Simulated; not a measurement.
## Refining one setting for VAgS₂ (I-42d, 8 atoms in the cell)

```
CELL_PARAMETERS angstrom
     -2.75976     2.75976     5.43865
      2.75976    -2.75976     5.43865
      2.75976     2.75976    -5.43865
ATOMIC_POSITIONS crystal
  Ag 0.75000 0.25000 0.50000
  Ag 0.00000 0.00000 0.00000
  V  0.25000 0.75000 0.50000
  V  0.50000 0.50000 0.00000
  S  0.13240 0.12500 0.50740
  S  0.61760 0.62500 0.49260
  S  0.37500 0.86760 0.99260
  S  0.87500 0.38240 0.00740
```
Moments meant for the start (each program seeds them in its own way; μB, in the order of the atoms Ag Ag V V S S S S): 0.0 0.0 2.0 2.0 0.0 0.0 0.0 0.0.

Computed with PBE (plane waves, PAW).

The starting cell was generated: these elements placed on a structure prototype, without a prior relaxation; it need not be a known phase or ordering of this composition. The magnetic order is the one reached from the typed start; others were not searched systematically. In the base run, forces exceed 1 eV/Å. The program's pressure includes its estimate of the finite-basis (Pulay) stress.

Held fixed: basis.ecutwfc = 30.9 Ry; kpoints.mp_grid.shift = 0.5 0.5 0.5; hamiltonian.xc = pbe; hamiltonian.pseudopotentials = {kind: paw} (the program's default PAW files); magnetization.spin_polarized = true; scf.occupations.method = fermi_dirac; scf.occupations.width = 0.0073 Ry.

ΔF is the free energy per atom less that of the last row (13 13 13).

The series runs over kpoints.mp_grid.grid = 1 1 1; 2 2 2; 3 3 3; 4 4 4; 5 5 5; 6 6 6; 7 7 7; 8 8 8; 9 9 9; 11 11 11; 13 13 13.

From which setting on does the largest force stay within 0.01 eV/Å of the last one?

From kpoints.mp_grid.grid = 2 2 2 on; the one before it is off by 0.21 eV/Å. The value it settles on is 1.639 eV/Å at this level of theory and with the other settings as held.

From which setting on does the energy stay within 2 meV/atom of the last one?

From kpoints.mp_grid.grid = 2 2 2 on; the one before it is off by 120 meV/atom.

```tsv
kpoints.mp_grid.grid	ΔF (meV/atom)	pressure (GPa)	largest force (eV/Å)	size of the net moment (μB/atom)	k-points
1 1 1	115.3	3.39	1.432	0.50	1
2 2 2	1.41	2.80	1.637	0.50	3
3 3 3	0.24	2.75	1.632	0.50	6
4 4 4	-0.12	2.73	1.640	0.50	11
5 5 5	-0.05	2.73	1.639	0.50	18
6 6 6	0.01	2.74	1.639	0.50	28
7 7 7	0.00	2.74	1.639	0.50	40
8 8 8	0.00	2.74	1.639	0.50	56
9 9 9	0.00	2.74	1.639	0.50	75
11 11 11	0.00	2.74	1.639	0.50	126
13 13 13	0.00	2.74	1.639	0.50	196
```

Left out of this page: 1 run of the series stopped by limits of time or memory.

Keys are those of the program.
